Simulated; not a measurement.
# The (332) surface of silicon in its 1x1 cell, relaxed from an ideal cut (the real face may reconstruct), outermost plane spacing 0.58 Å in the ideal cut (in the relaxation 2 Si–Si bonds formed; like top atoms buckled by 0.3 Å)

Computed with PBE (plane waves to 420 eV, PAW).

Model: 40-atom slab, 11.1 Å thick at the start, 7x2x1 mesh, Fermi-Dirac 0.025 eV, dipole correction, all atoms relaxed; symmetry of the start imposed; no spin (no spin-polarised run to compare, though such a face may carry moments), no spin-orbit, no U. The slab shows no gap on its mesh.

```
Item                                                                                          Value
-------------------------------------------------------------------  ------------------------------
surface energy (mean of both faces)                                                       95 meV/Å²
surface energy before relaxation                                                          1.92 J/m²
work function of the top face                                                               4.95 eV
ionisation potential (bulk valence edge below the top vacuum level)                         4.87 eV
energy released by relaxation                                                               3.43 eV
cost                                                                 around 20 core-minutes (rough)
```
